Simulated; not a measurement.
Take BeS in the zinc blende structure (space group F-43m, No. 216; a = 4.838 Å) as the base.

Now apply this change: full substitution S → Te; the structure is relaxed again.

Levels (PAW): PBEsol (420 eV, no SOC); PBEsol+SOC (420 eV, with spin-orbit coupling).

The geometry is relaxed with PBEsol.

PBEsol width of the top valence band: 3.30 eV
PBEsol lowest conduction level above the VBM at special points: X 1.84 eV; K 2.61 eV; U 2.61 eV; L 3.08 eV
PBEsol electron mass: 1.4 mₑ along k, 0.25 mₑ across (at X)

Q: Predict the width of the top valence band, lowest conduction level above the VBM at special points and electron mass from PBEsol+SOC.

A: The width of the top valence band goes up by 0.23 eV (3.30 eV → 3.53 eV); the lowest conduction level above the VBM at special points becomes X 1.54 eV; K 2.30 eV; U 2.30 eV; L 2.79 eV (PBEsol: X 1.84 eV; K 2.61 eV; U 2.61 eV; L 3.08 eV); the electron mass stays 1.4 mₑ along k, 0.25 mₑ across (at X). The threefold valence maximum splits by Δso ≈ 0.96 eV.

Single points use the geometry relaxed with PBEsol. The spin-orbit shifts are approximate. Spin-orbit coupling, missing from the scalar runs, can matter with Te. The levels and masses belong to the bands next to the band gap. Masses are band curvatures over ±0.01 Å⁻¹ around the edge. Along k means along the line from Γ to the band edge. No phonon test of stability was made.
